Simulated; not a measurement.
The reference is LiNbO2 (space group P6_3/mmc, No. 194; a = 2.8921 Å, c = 10.3926 Å). Axes: x lies along a and z along c of the hexagonal cell.

Now apply this change: uniaxial strain ε_zz = −1.17 %, all other strain components held at zero, atoms relaxed at fixed cell.

Levels (PAW): PBEsol (420 eV, no spin-orbit coupling); r2SCAN (500 eV, no SOC); HSE06 (420 eV, no spin-orbit coupling).

At the geometry relaxed with PBEsol, these levels gave the following band gaps, in shuffled order: (a) 2.42 eV, (b) 1.86 eV, (c) 1.65 eV.

Question: Match each gap to its level.

Answer: (a) HSE06; (b) r2SCAN; (c) PBEsol.

Single points use the geometry relaxed with PBEsol. Whether these cells are dynamically stable was not tested.
